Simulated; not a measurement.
An input (PBEsol, no spin-orbit coupling):

Input:
```yaml
crystal:
  lattice:
    - [2.4572698222, 0, 0]
    - [-1.2286349111, 2.12805809, 0]
    - [0, 0, 3.9686170391]
  atoms:
    - { symbol: Co, position: [0.3333333333, 0.6666666667, 0.25] }
    - { symbol: Co, position: [0.6666666667, 0.3333333333, 0.75] }
basis: { ecutwfc: 420, ecutrho_ratio: 4, xc_grid: 2, fft_grid_basis: typed }
kpoints: { mp_grid: { grid: [22, 22, 12] } }
hamiltonian:
  xc: pbesol
  dispersion: none
  pseudopotentials: { kind: paw }
magnetization: { spin_polarized: true }
scf: { occupations: { method: fermi_dirac, width: 0.05 } }
output: { forces: true, stress: true }
checkpoint: { write: state.ck, write_every: 1000 }
```

Problem. Which set-up lines will the program print for symmetry, k-points and plane waves at Γ?

Solution. Space group P63/mmc (ITA 194) with 24 operations, k-points 364 of 5808, 391 plane waves at Γ.

The run started spin-polarised, from site moments not listed above, and ended ferromagnetic; lower states were not searched for. A substituted structure can be a hypothetical phase: it was relaxed in the symmetry of its start and not tested for stability.
